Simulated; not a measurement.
**Ge: response to strain**

Base system: Ge in the diamond structure (space group Fd-3m, No. 227).

```
Ge
1.0
    0.00000     2.88061     2.88061
    2.88061     0.00000     2.88061
    2.88061     2.88061     0.00000
Ge
2
Direct
  0.00000   0.00000   0.00000
  0.25000   0.25000   0.25000
```

Cartesian axes are those of the cell as printed.

Strains are applied to the cell and any free atomic positions relax; under biaxial strain the out-of-plane vector relaxes too.

Calculations: PBE (PAW; 420 eV plane waves; without spin-orbit coupling).

Notes on the quantities. energy relative to the base: free energy F; pressure: mean of the normal stresses, compression positive.

```json
[
 {"change": "base", "energy relative to the base": "0 meV/atom", "space group": "Fd-3m (No. 227)", "pressure": "0.0 GPa", "volume per atom": "23.90 Å³"},
 {"change": "biaxial strain −2.41 %, plane normal [001], relaxed out of plane", "energy relative to the base": "+11 meV/atom", "space group": "I4_1/amd (No. 141)", "pressure": "2.0 GPa", "volume per atom": "23.16 Å³"},
 {"change": "biaxial strain −4.24 %, plane normal [110], relaxed out of plane", "energy relative to the base": "+39 meV/atom", "space group": "Imma (No. 74)", "pressure": "4.3 GPa", "volume per atom": "?"},
 {"change": "isotropic strain −4.93 %", "energy relative to the base": "+117 meV/atom", "space group": "Fd-3m (No. 227)", "pressure": "12.9 GPa", "volume per atom": "20.54 Å³"},
 {"change": "isotropic strain −0.37 %", "energy relative to the base": "+0.6 meV/atom", "space group": "Fd-3m (No. 227)", "pressure": "?", "volume per atom": "23.64 Å³"},
 {"change": "uniaxial strain ε_xx = +0.30 %", "energy relative to the base": "+0.1 meV/atom", "space group": "I4_1/amd (No. 141)", "pressure": "-0.2 GPa", "volume per atom": "23.97 Å³"},
 {"change": "uniaxial strain ε_xx = +1.08 %", "energy relative to the base": "+0.9 meV/atom", "space group": "I4_1/amd (No. 141)", "pressure": "-0.6 GPa", "volume per atom": "24.16 Å³"},
 {"change": "uniaxial strain ε_xx = +1.66 %", "energy relative to the base": "+2.0 meV/atom", "space group": "I4_1/amd (No. 141)", "pressure": "-0.9 GPa", "volume per atom": "24.30 Å³"},
 {"change": "uniaxial strain ε_zz = +0.54 %", "energy relative to the base": "+0.2 meV/atom", "space group": "I4_1/amd (No. 141)", "pressure": "-0.3 GPa", "volume per atom": "24.03 Å³"},
 {"change": "uniaxial strain ε_zz = +0.66 %", "energy relative to the base": "+0.3 meV/atom", "space group": "I4_1/amd (No. 141)", "pressure": "-0.4 GPa", "volume per atom": "24.06 Å³"}
]
```

Problem. Fill in the withheld entries from the trend.

Solution. 
- biaxial strain −4.24 %, plane normal [110], relaxed out of plane, volume per atom: 22.48 Å³
- isotropic strain −0.37 %, pressure: 0.7 GPa

The mesh was chosen for an insulator and is coarse for the gapless case. Whether these cells are dynamically stable was not tested.
